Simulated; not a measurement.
Take a 16-atom supercell of KCl in the rock salt structure (space group Fm-3m, No. 225; a = 6.3812 Å) at its relaxed geometry as the base.

(Cell as relaxed with PBE.)

Levels (PAW): PBE (420 eV, without spin-orbit coupling); r2SCAN (500 eV, spin-orbit coupling left out).

Each level relaxes its own structure.

Modification: one K atom is replaced by Na, atoms relaxed at fixed cell, starting from a slightly rattled geometry.

| quantity | PBE | r2SCAN |
|---|---|---|
| pressure | -0.5 GPa | [?] |
| largest displacement of a host atom from its site in the perfect cell | 0.11 Å | [?] |

Problem. Given the PBE results, estimate those of r2SCAN.

Solution. 
- pressure, r2SCAN: -0.6 GPa
- largest displacement of a host atom from its site in the perfect cell, r2SCAN: 0.11 Å

The two agree on the largest displacement of a host atom from its site in the perfect cell. Neither level is exact; r2SCAN is the comparison here, not a measurement.

The magnetic state is the one reached from the starting moments; the real material's order can differ, and small cells can't hold many antiferromagnetic ones. The cell is small, so the values are those of an ordered compound at a high defect concentration; dilute-limit values will differ. Seeded moments were not kept for Na on a K site.
